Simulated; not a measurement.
Start from MgTe in the wurtzite structure (space group P6_3mc, No. 186; a = 4.6085 Å, c = 7.5007 Å).

Levels (PAW): PBE (420 eV, scalar-relativistic without spin-orbit coupling); r2SCAN (500 eV, no SOC); HSE06 (420 eV, no SOC); PBE+SOC (420 eV, spin-orbit coupling included).

At the geometry relaxed with PBE, these levels gave the following band gaps, in shuffled order: (a) 3.22 eV, (b) 2.37 eV, (c) 3.06 eV, (d) 2.11 eV.

Problem. Match each gap to its level.

Solution. (a) HSE06; (b) PBE; (c) r2SCAN; (d) PBE+SOC.

Higher levels are single points at the geometry relaxed with the first level. HSE06 gaps are upper bounds (no full band path). The spin-orbit shifts are approximate. With Te present, leaving out spin-orbit coupling can shift gaps and masses markedly. Relaxations keep the symmetry of their start, so a distortion to a lower symmetry or another phase is not found.
